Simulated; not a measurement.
Take PtSe2 in the CdI2 type structure (space group P-3m1, No. 164; a = 3.772 Å, c = 4.821 Å; layered; relaxed with 0.1 eV smearing) as the base.

Structures relaxed with PBE-D3(BJ), no spin-orbit coupling.

Base:

Simulated powder pattern, Cu Kα1, λ = 1.54056 Å (kinematic, ideal powder, no thermal factors, no anomalous dispersion; the 10 strongest lines at most, above 2 %, up to 2θ = 90°):

```json
[
 {"2θ (°)": "18.39", "I/Imax (%)": "37", "hkl": "(001)"},
 {"2θ (°)": "27.28", "I/Imax (%)": "18", "hkl": "(100)"},
 {"2θ (°)": "33.10", "I/Imax (%)": "100", "hkl": "(101)"},
 {"2θ (°)": "46.80", "I/Imax (%)": "48", "hkl": "(012)"},
 {"2θ (°)": "48.21", "I/Imax (%)": "37", "hkl": "(110)"},
 {"2θ (°)": "52.02", "I/Imax (%)": "15", "hkl": "(111)"},
 {"2θ (°)": "59.72", "I/Imax (%)": "19", "hkl": "(021)"},
 {"2θ (°)": "69.45", "I/Imax (%)": "15", "hkl": "(202)"},
 {"2θ (°)": "80.18", "I/Imax (%)": "16", "hkl": "(211)"},
 {"2θ (°)": "89.00", "I/Imax (%)": "17", "hkl": "(122)"}
]
```

Modification: an isotropic linear strain of +1.21 %, atoms relaxed at fixed cell.

Q: Predict the new powder pattern.

A: 
Simulated powder pattern, Cu Kα1, λ = 1.54056 Å (kinematic, ideal powder, no thermal factors, no anomalous dispersion; the 10 strongest lines at most, above 2 %, up to 2θ = 90°):

| 2θ (°) | I/Imax (%) | hkl |
|---|---|---|
| 18.17 | 40 | (001) |
| 26.94 | 18 | (100) |
| 32.69 | 100 | (101) |
| 46.20 | 49 | (012) |
| 47.60 | 37 | (110) |
| 51.35 | 17 | (111) |
| 58.94 | 19 | (021) |
| 68.50 | 15 | (202) |
| 79.03 | 16 | (211) |
| 87.66 | 17 | (122) |

The indices refer to the base's conventional cell; one index is shown for lines that coincide.

No phonon test of stability was made. All final runs are without spin polarisation.
